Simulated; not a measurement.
Base system: MoS2 in the 3R-MoS2 type structure (space group R3m, No. 160; layered, stacked along the Cartesian z axis).

```xyz
3
Lattice="1.5877 0.9167 6.1953 -1.5877 0.9167 6.1953 0.0000 -1.8333 6.1953" Properties=species:S:1:pos:R:3 pbc="T T T"
Mo     0.0000     0.0000     0.0001
S      0.0000     0.0000    13.9450
S      0.0000     0.0000    10.8357
```

Cartesian axes are those of the cell as printed.

Method: r2SCAN+rVV10/PAW, no spin-orbit coupling, earlier PAW set.

Strains are applied to the cell and any free atomic positions relax; under biaxial strain the out-of-plane vector relaxes too.

One change was made to it. Results:

```json
[
 {"quantity": "smallest direct gap", "base": "1.79 eV", "after": "2.10 eV"},
 {"quantity": "band gap", "base": "1.02 eV", "after": "1.15 eV"},
 {"quantity": "energy relative to the base (free energy F)", "base": "0 meV/atom", "after": "+19 meV/atom"}
]
```

Task: Name the change that was made.
A. biaxial strain −2.91 %, plane normal [001], relaxed out of plane
B. biaxial strain −0.99 %, plane normal [001], relaxed out of plane
C. biaxial strain −2.36 %, plane normal [001], relaxed out of plane
D. uniaxial strain ε_yy = +2.02 %
E. strain tensor (xx, yy, zz, yz, xz, xy) = (−2.43, −2.42, +0.95, −0.02, −0.52, +0.67) %

Result: C, biaxial strain −2.36 %, plane normal [001], relaxed out of plane. For comparison, the energy relative to the base in the other runs: biaxial strain −0.99 %, plane normal [001], relaxed out of plane gives +3.2 meV/atom; strain tensor (xx, yy, zz, yz, xz, xy) = (−2.43, −2.42, +0.95, −0.02, −0.52, +0.67) % gives +21 meV/atom; biaxial strain −2.91 %, plane normal [001], relaxed out of plane gives +29 meV/atom; uniaxial strain ε_yy = +2.02 % gives +5.1 meV/atom.

Whether these cells are dynamically stable was not tested.
